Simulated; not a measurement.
Base system: YN in the rock salt structure (space group Fm-3m, No. 225; a = 4.856 Å).

Method: DFT with PBEsol, PAW potentials and a 420 eV plane-wave cutoff, scalar-relativistic without spin-orbit coupling.

One change was made to it. Results:

The shortest interatomic distance falls by 0.020 Å, from 2.428 Å to 2.408 Å; the band gap becomes zero (base: 0.08 eV); the density goes up by 0.15 g/cm³ to 6.12 g/cm³.

**Question.** Which of these changes matches the shifts?
A. pressure −2 GPa
B. pressure −1 GPa
C. pressure 15 GPa
D. pressure 9 GPa
E. pressure 4.5 GPa

**Answer.** E, pressure 4.5 GPa. For comparison, the shortest interatomic distance in the other runs: pressure 15 GPa gives 2.368 Å; pressure 9 GPa gives 2.390 Å; pressure −1 GPa gives 2.433 Å; pressure −2 GPa gives 2.438 Å.

All final runs used a 12 × 12 × 12 k-mesh. Load acts through the strain it causes; cell and atoms are relaxed under it. No phonon test of stability was made. Competing high-pressure phases were not computed. All final runs are without spin polarisation. Gaps under 0.05 eV, about the width of the smearing, are given as zero. A zero or small gap of YN can be the functional's error rather than a property of the material.
